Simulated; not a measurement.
# Effect of tensor shear ε_xz = +2.00 % on WSe2

The reference is WSe$_{2}$ (space group P6_3/mmc, No. 194; a = 3.279 Å, c = 12.786 Å; layered, stacked along the Cartesian z axis). Axes: x lies along a and z along c of the hexagonal cell.

The change: a pure shear with ε_xz = ε_zx = 0.0200, atoms relaxed at fixed cell.

Calculations: plane-wave PAW DFT at the PBE-D3(BJ) level (unnamed code 420 eV), no spin-orbit coupling. Settings: 12×12×3 k-points, 0.05 eV Fermi–Dirac smearing.

The volume per atom is still 19.84 Å³ and the space group becomes C2/c (No. 15) (base: P6_3/mmc (No. 194)). The energy rises by 2.2 meV/atom and the pressure (mean of the normal stresses, compression positive) goes from zero to 0.14 GPa. The band gap rises by 0.02 eV (0.87 eV → 0.89 eV) and the gap character comes out as indirect, Γ → k = (0.167, 0.167, 0) in the run's primitive reciprocal basis. The smallest direct gap stays essentially unchanged (1.57 eV against 1.56 eV) and the hole mass becomes 1.3 mₑ along z, 0.70 mₑ across (at Γ) (base: 1.3 mₑ along c, 0.70 mₑ across (at Γ)). The valence-band top at Γ (three highest levels, from the VBM) goes from 0.00, -0.96, -1.20 eV to 0.00, -0.96, -1.21 eV and the largest internal atomic displacement comes out as 0.067 Å. The stress (xx, yy, zz, yz, xz, xy; compression positive) amounts to (0.03, 0.12, 0.26, 0.00, -0.86, 0.00) GPa.

Spin-orbit coupling, missing from the scalar runs, can matter with W. The cells carry an imposed strain or load. Masses are band curvatures over ±0.01 Å⁻¹ around the edge. Stability against distortions was not tested. k-point labels follow each cell's own Brillouin zone.
